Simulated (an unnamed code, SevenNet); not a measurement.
SiO2 (model structure, started from the alpha cristobalite type, P4₁2₁2, No. 92, 12 atoms in the cell): lattice parameter a by level of theory

No measured value is used here.

```
level (code)           value (Å)
---------------------  ---------
SevenNet-0                 5.091
LDA (unnamed code)               4.945
PBE (unnamed code)               5.084
PBEsol (unnamed code)            5.030
PBE-D3(BJ) (unnamed code)        4.942
r²SCAN (unnamed code)            4.979
r²SCAN+rVV10 (unnamed code)      4.896
```

Cutoffs differ between the levels. The unnamed code's density-functional and Hartree–Fock values are scalar-relativistic unless marked +SOC, with PAW data made under PBE.

Machine-learned potentials (SevenNet-0) are trained on DFT data: a solid inside that data is no test of them.

A model structure was made by putting elements into a prototype or built by hand; here it ended with the formula and space group of a phase in our tables.

The unnamed code is a quantum-chemistry and plane-wave program.
